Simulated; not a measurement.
**PbTiO3, response to strain**

The reference is PbTiO$_{3}$ (space group P4mm, No. 99; a = 3.838 Å, c = 4.785 Å).

Strains are applied to the cell and any free atomic positions relax.

Method: PBE, PAW, 420 eV (scalar-relativistic without spin-orbit coupling), earlier PAW set.

Notes on the quantities. pressure: mean of the normal stresses, compression positive.

| isotropic strain (%) | pressure (GPa) |
|---|---|
| -5.06 | 20.0 |
| 0 | 0.0 |
| 2.31 | ? |
| 5.26 | -7.6 |
| 5.83 | -8.0 |

### Question
Fit P = P₀ − Bδ + Cδ² with δ = (1 + ε)³ − 1 to the rows shown and predict the withheld row.

### Answer
Least squares on the printed values gives P₀ = 0.1 GPa, B = 96.1 GPa (at held cell shape), C = 291 GPa (largest residual 0.3 GPa); this predicts -5.3 GPa, and the run gives -4.4 GPa, 0.9 higher.

Whether these cells are dynamically stable was not tested. The final runs are not spin-polarised.
